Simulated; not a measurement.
Base system: CaO in the rock salt structure (space group Fm-3m, No. 225; a = 4.831 Å). Axes: x, y, z lie along the cube axes.

Level of theory: PBE, spin-orbit coupling left out.

For the base:

- Band gap = 3.66 eV
- Valence-band top at Γ = 0.00, 0.00, 0.00 eV
- Shortest interatomic distance = 2.415 Å

Now apply this change: a free-standing slab of 4 layers (8 atoms, 2 a layer) is cut normal to the z axis, with 15 Å of vacuum and the in-plane cell held at bulk.

Q: What does the calculation give for the band gap, excess energy per area of both faces, gap character, valence-band top at Γ and shortest interatomic distance after the change?

A: The band gap decreases by 0.765 eV to 2.89 eV; the excess energy per area of both faces (slab less bulk energy over the cell's area: twice a surface energy) amounts to 1.29 J/m²; the gap character comes out as direct at Γ; the valence-band top at Γ (three highest levels, from the VBM) goes from 0.00, 0.00, 0.00 eV to 0.00, 0.00, -0.05 eV; the shortest interatomic distance decreases by 0.057 Å to 2.358 Å.

The excess energy carries the mismatch between the slab's and the bulk's meshes. Whether these cells are dynamically stable was not tested. Labels are those of the standard path for the cell's own space group.
